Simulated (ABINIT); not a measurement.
**Several settings converged on the (001) slab of TaS2 (cut from a parent of space group no. 164; 3 atoms in the cell)**

```
CELL_PARAMETERS angstrom
      3.39301     0.00000     0.00000
     -1.69650     2.93843     0.00000
      0.00000     0.00000    17.04032
ATOMIC_POSITIONS crystal
  Ta 0.00000 0.00000 0.50000
  S  0.66667 0.33333 0.41079
  S  0.33333 0.66667 0.58921
```

Base method: PBEsol, norm-conserving pseudopotentials (PseudoDojo nc-sr-04 PBEsol standard) (plane waves; ABINIT 10.0.3).

Base settings: pseudos = [Ta.upf, S.upf]; ecut = 29 Ha; occopt = 7; tsmear = 0.1 eV; ngkpt = 5 5 1; nshiftk = 1; shiftk = 0 0 0; potentials = PseudoDojo nc-sr-04 PBEsol standard; nband = 18; kptopt = 1.

The count of work is k-points × plane waves × bands × iterations; it is no time. Core times come from one kind of shared machine, to one figure; runs under 30 s give none.

**The vacuum**

The mesh stays at the base's, so the ladder's end is converged at best in this setting alone.

Only quantities that move along the ladder and can be compared are tabulated.

```csv
vacuum between outermost atoms (Å),free energy less the last step's (meV/atom),largest difference of a force vector from the last step's (eV/Å)
3.0,-17.86,0.187
4.0,9.59,0.043
5.0,5.74,0.007
6.0,2.08,0.003
7.0,0.64,0.001
14.0,0.00,0.000
```

Smallest vacuum between outermost atoms (Å) that holds the free energy within 5 meV/atom of the last step, with all finer ones: 6.0; the step before is off by 5.7 meV/atom.

Smallest vacuum between outermost atoms (Å) that holds the forces within 0.02 eV/Å of the last step, with all finer ones: 5.0; the step before is off by 0.043 eV/Å.

**The k-point mesh**

Only quantities that move along the ladder and can be compared are tabulated.

```csv
ngkpt,free energy less the last step's (meV/atom),largest difference of a force vector from the last step's (eV/Å),count of work / last,core time / last (rough)
2 2 1,377.61,0.708,0.018,0.04
3 3 1,29.07,0.040,0.037,0.06
4 4 1,-17.76,0.043,0.057,0.08
5 5 1,-10.56,0.109,0.091,0.08
7 7 1,13.94,0.036,0.16,0.2
21 21 1,0.00,0.000,1.0,1
```

Coarsest ngkpt that holds the free energy within 5 meV/atom: not settled: the last two steps still differ by 14 meV/atom, over half the tolerance, so the ladder does not show it.

Coarsest ngkpt that holds the forces within 0.02 eV/Å: not settled: the last two steps still differ by 0.036 eV/Å, over half the tolerance, so the ladder does not show it.

**The plane-wave cutoff**

The mesh stays at the base's, so the ladder's end is converged at best in this setting alone.

Only quantities that move along the ladder and can be compared are tabulated.

```tsv
ecut	free energy less the last step's (meV/atom)	largest difference of a force vector from the last step's (eV/Å)	count of work / last
14 Ha	539.13	0.043	0.28
17 Ha	168.00	0.021	0.36
20 Ha	41.69	0.001	0.69
29 Ha	0.00	0.000	1.0
```

Coarsest ecut that holds the forces within 0.005 eV/Å of the last step, with all finer ones: 20 Ha; the step before is off by 0.021 eV/Å.

Coarsest ecut that holds the free energy within 5 meV/atom: not settled: the last two steps still differ by 42 meV/atom, over half the tolerance, so the ladder does not show it.

On the base run: the starting cell comes from a database of computed structures (which also holds hypothetical and non-ambient phases and stackings), without a prior relaxation at this level. The slab is cut from that crystal, and its faces are unrelaxed. Its lattice was rescaled by up to half a per cent. Spin polarisation is off; with an odd number of electrons in the cell that forces a metal, and a magnetic state may lie lower. Without a gap this mesh is coarse (it stands for a supercell whose shortest in-plane vector is 17 Å).

Left out of this page: 3 runs of the series failed or unconverged.
